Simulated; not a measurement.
Seebeck coefficient (μV/K, mean over directions) of p-type TlBr (Pm-3m) against carrier density, HSE06 with spin-orbit coupling, rigid bands. Computed gap 1.32 eV; densities at which minority carriers matter at this gap, or further valleys turn the trend, are left out. Conductivity mass 0.30 mₑ (harmonic mean over directions), N_v = 1.2e19 cm⁻³ at 300 K.

```tsv
hole density	300 K	500 K
1e16 cm⁻³	826	896
1e17 cm⁻³	628	[?]
1e18 cm⁻³	430	500
3e18 cm⁻³	337	406
1e19 cm⁻³	238	[?]
3e19 cm⁻³	155	216
1e20 cm⁻³	85	132
3e20 cm⁻³	[?]	79
1e21 cm⁻³	32	63
```

**Question.** Fill in the missing entries.

**Answer.** 
- 1e17 cm⁻³, 500 K: 698
- 1e19 cm⁻³, 500 K: 304
- 3e20 cm⁻³, 300 K: 46

Rigid bands with a gap fixed in temperature, one relaxation time for all states, no polarons or phonon drag, and whether or not such doping can be reached. Geometry: cell and atoms relaxed with PBEsol+D3(BJ).

PBEsol with a dispersion correction tends to overbind, so the cell can be several per cent short, in bad cases over ten, which usually narrows a gap: TlBr (Pm-3m).
